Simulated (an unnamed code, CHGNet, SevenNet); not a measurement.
# Be5Au (F-43m, No. 216): properties by level of theory

| level (code) | lattice parameter a (Å) | formation enthalpy (eV/atom) |
|---|---|---|
| CHGNet 0.3.0 | 6.137 | -0.061 |
| CHGNet-r²SCAN | 6.100 | -0.081 |
| SevenNet-l3i5 | 6.120 | -0.111 |
| revPBE (unnamed code) | 6.151 | -0.085 |
| rVV10 (unnamed code) | 6.123 | -0.035 |
| HSE06 (unnamed code) | 6.089 | -0.097 |

The unnamed code's density-functional and Hartree–Fock values are scalar-relativistic unless marked +SOC, with PAW data made under PBE.

The unnamed code is an electronic-structure program.
